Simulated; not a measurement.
Input:

End structure of NH3 on the (100) surface of silicon (2x1 dimers with OH on every atom; a constructed slab, bottom: dihydride, held), one in a cell of 60 Å², started at the site 'top H':

```xyz
52
Lattice="7.7357 0.0000 0.0000 0.0000 7.7357 0.0000 0.0000 0.0000 32.0000" Properties=species:S:1:pos:R:3 pbc="T T T"
Si     1.9339     0.0000    10.6372
Si     1.9339     3.8679    10.6372
Si     5.8018     0.0000    10.6372
Si     5.8018     3.8679    10.6372
Si     1.9339     1.9339    12.0047
Si     1.9339     5.8018    12.0047
Si     5.8018     1.9339    12.0047
Si     5.8018     5.8018    12.0047
Si    -0.0140     1.9339    13.3676
Si    -0.0140     5.8018    13.3676
Si     3.8819     1.9339    13.3671
Si     3.8819     5.8018    13.3671
Si    -0.0325     0.0000    14.7324
Si    -0.0325     3.8679    14.7324
Si     3.9010     0.0000    14.7314
Si     3.9010     3.8679    14.7314
Si     1.9347     0.0000    16.0164
Si     1.9346     3.8679    16.0187
Si     5.8008     0.0000    16.1705
Si     5.8005     3.8679    16.1765
Si     1.9286     1.9327    17.3503
Si     1.9286     5.8031    17.3503
Si     5.8019     1.9294    17.5725
Si     5.8019     5.8063    17.5725
Si     0.0887     1.9210    18.8367
Si     0.0887     5.8147    18.8367
Si     3.7743     1.9257    18.8341
Si     3.7743     5.8101    18.8341
Si     0.6650     0.0000    20.1128
Si     0.7054     3.8679    20.0343
Si     3.1354     0.0000    20.0728
Si     3.1231     3.8679    20.0287
H      3.0709     0.0000     9.6897
H      3.0709     3.8679     9.6897
H      0.7970     0.0000     9.6897
H      0.7970     3.8679     9.6897
H      6.9388     0.0000     9.6897
H      6.9388     3.8679     9.6897
H      4.6648     0.0000     9.6897
H      4.6648     3.8679     9.6897
O     -0.0696     0.0000    21.5991
O      0.1988     3.8679    21.6464
H      0.5154     0.0000    22.4271
H      0.9534     3.8679    22.2585
O      3.7556     0.0000    21.6561
O      3.4704     3.8679    21.6873
H      4.7275     0.0000    21.7092
H      4.4113     3.8679    21.9243
N      1.6209     0.0000    23.7321
H      2.5262     0.0000    23.2425
H      1.5905     0.8222    24.3351
H      1.5905    -0.8222    24.3351
```

Model: 52-atom slab, 12.6 Å thick at the start with caps and adatoms under the adsorbate (thin: gaps and levels are the slab's own), 2x2x1 mesh, Fermi-Dirac 0.01 eV, dipole correction, single point; on the structure that PBE left under its start's symmetry; no spin, no spin-orbit, no U, no dispersion correction. At the end no host atom lies within bonding distance. In PBE this state lies 0.08 eV over the lowest of the starts that converged ('top H #2').

A negative adsorption energy means that the adsorbate is more stable on the surface than in its reference.

Task: Predict the gap of the slab on its k-mesh from HSE06, at the PBE geometry run with an electronic-structure code.

Result: 1.57 eV

Task: What highest filled level below the top vacuum level does HSE06, at the PBE geometry give?

Result: 4.05 eV

Task: Predict the change of the step from the bottom to the top vacuum level, against the clean slab from HSE06, at the PBE geometry.

Result: -0.94 eV

Task: What adsorption energy against NH3(g) at the same level does HSE06, at the PBE geometry give?

Result: -0.47 eV
